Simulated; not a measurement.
Lattice thermal conductivity (direction average) of PbTe in the rock salt structure from a three-phonon Boltzmann calculation with natural isotopes, PBEsol; third-order constants from a 54-atom supercell out to 6.8 Å, harmonic mesh 6×6×6, k mesh 6×6×6, scattering mesh 13×13×13. Spin-orbit coupling is not included. Unless called populations, κ holds the coherence term between modes besides the Boltzmann populations.

```
T (K)  κ (W/m/K)
-----  ---------
200            ?
250         3.77
300         3.17
400         2.41
500         1.96
600         1.66
800         1.29
```

Q: Fit a power law y = A x^b to κ (y) against T (x) over the rows shown, predict the withheld row, and say how far to trust it.

A: With u = ln x and v = ln y, the means are 6.085 and 0.7991, Σ(u−ū)(v−v̄) = -0.8742 and Σ(u−ū)² = 0.9453, so the slope is -0.925 and the intercept 6.427. The largest residual of the fit is 0.024. At x = 200 it predicts 4.60; the computed value is 4.67, so the extrapolation misses by -0.07 (-1.4 %). The form of the fit is imposed, not derived, and one withheld row is a single test of it.

The result is for a perfect infinite crystal and omits four-phonon processes.

No phase change or melting is allowed for: the numbers belong to this structure as given.

The PAW data sets were generated under PBE and serve the other functionals too.
